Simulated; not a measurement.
# (MgO)4/(TaN)4 rock salt (001) superlattice on TaN (TaN held in this type, which need not be the stable form)

A (001) superlattice of 4 layers of MgO and 4 of TaN (both started in the rock salt type; on relaxing, Ta and N in each TaN layer move to clearly different heights, so the barriers are for a distorted TaN), in-plane lattice that of TaN; the cell holds Mg4O4Ta4N4 (TaN held in this type, which need not be the stable form). TaN is a metal, and barriers are from its Fermi level to the edges of the other layer. The negative electron barrier means that PBE puts this Fermi level just above MgO's conduction band edge. PBE makes MgO's gap much too small, so this is no sign that a real contact lacks a barrier for electrons.

Level of theory: PBE (plane waves to 420 eV, PAW). Spin–orbit coupling is left out; the runs are not spin-polarised. Its k-point mesh 12×12×2, Fermi–Dirac width 0.05 eV.

```
Item                                                                                    Value
----------------------------------------------------------------------  ---------------------
period                                                                                17.41 Å
in-plane lattice vector                                                               3.125 Å
strain of bulk MgO held on this lattice, in plane and along the normal  +3.90 %, then -2.34 %
hole barrier (PBE)                                                                    4.00 eV
electron barrier (PBE)                                                               -0.08 eV
```

```
CELL_PARAMETERS angstrom
      3.12506     0.00000     0.00000
      0.00000     3.12506     0.00000
      0.00000     0.00000    17.40552
ATOMIC_POSITIONS crystal
  Mg 0.00000 0.00000 0.00251
  O  0.50000 0.50000 0.00151
  Mg 0.50000 0.50000 0.12133
  O  0.00000 0.00000 0.12163
  Mg 0.00000 0.00000 0.24099
  O  0.50000 0.50000 0.24069
  Mg 0.50000 0.50000 0.35982
  O  0.00000 0.00000 0.36082
  Ta 0.00000 0.00000 0.49534
  N  0.50000 0.50000 0.47946
  Ta 0.50000 0.50000 0.60818
  N  0.00000 0.00000 0.62396
  Ta 0.00000 0.00000 0.75414
  N  0.50000 0.50000 0.73837
  Ta 0.50000 0.50000 0.86699
  N  0.00000 0.00000 0.88287
```
